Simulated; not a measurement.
We consider Al4C3 (R-3m, No. 166), described by G0W0@PBEsol (plane waves, hard PAW, contour deformation, complete-basis limit).

Settings: largest k mesh 6×6×6 (not extrapolated in the mesh).

Cell (measured lattice):

```cif
data_C3Al4
_chemical_formula_sum 'Al4 C3'
_space_group_name_H-M_alt 'P 1'
_space_group_IT_number 1
_cell_length_a 8.54561
_cell_length_b 8.54561
_cell_length_c 8.54561
_cell_angle_alpha 22.464
_cell_angle_beta 22.464
_cell_angle_gamma 22.464
loop_
_space_group_symop_operation_xyz
  'x, y, z'
loop_
_atom_site_label
_atom_site_type_symbol
_atom_site_fract_x
_atom_site_fract_y
_atom_site_fract_z
_atom_site_occupancy
Al1 Al 0.12800 0.12800 0.12800 1
Al2 Al 0.87200 0.87200 0.87200 1
C1 C 0.21700 0.21700 0.21700 1
C2 C 0.78300 0.78300 0.78300 1
Al3 Al 0.29300 0.29300 0.29300 1
Al4 Al 0.70700 0.70700 0.70700 1
C3 C 0.00000 0.00000 0.00000 1
```

Task: What does this level give for the band gap?

Result: 
band gap: 2.40 eV (indirect)

Note: cell and atoms aren't relaxed at this level; the gap holds a correction of +0.29 eV to the complete basis.

The computed numbers hold no vibrational or temperature effects.
